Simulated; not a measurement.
## Response to strain in Cs3Bi

Consider Cs3Bi (space group Fm-3m, No. 225; a = 9.5110 Å; a model cell, its experimental status unchecked). Axes: x, y, z lie along the cube axes.

Strains are applied to the cell and any free atomic positions relax; under biaxial strain the out-of-plane vector relaxes too; under stress the whole cell relaxes.

Level of theory: PBE (plane waves to 420 eV, PAW, no spin-orbit coupling).

Notes on the quantities. pressure: mean of the normal stresses, compression positive; energy relative to the base: free energy F.

```tsv
case	pressure	energy relative to the base	band gap
base	0.00 GPa	0 meV/atom	0.21 eV
biaxial strain +0.16 %, plane normal [001], relaxed out of plane	-0.01 GPa	0.0 meV/atom	0.21 eV
isotropic strain −4.56 %	1.61 GPa	+31 meV/atom	0.60 eV
isotropic strain −2.88 %	0.89 GPa	+12 meV/atom	0.44 eV
isotropic strain −1.85 %	0.53 GPa	+4.6 meV/atom	0.35 eV
uniaxial strain ε_xx = −0.60 %	0.05 GPa	+0.1 meV/atom	0.22 eV
tensor shear ε_xy = +3.28 %	0.06 GPa	+5.6 meV/atom	0.19 eV
uniaxial stress, 1 GPa tension along z	–	+29 meV/atom	zero
```

With Bi present, leaving out spin-orbit coupling can change the band edges. Stability under load was not tested beyond the relaxation. Under uniaxial stress, 1 GPa tension along z the cell changed shape so far that it is another structure.

The program is an electronic-structure code.
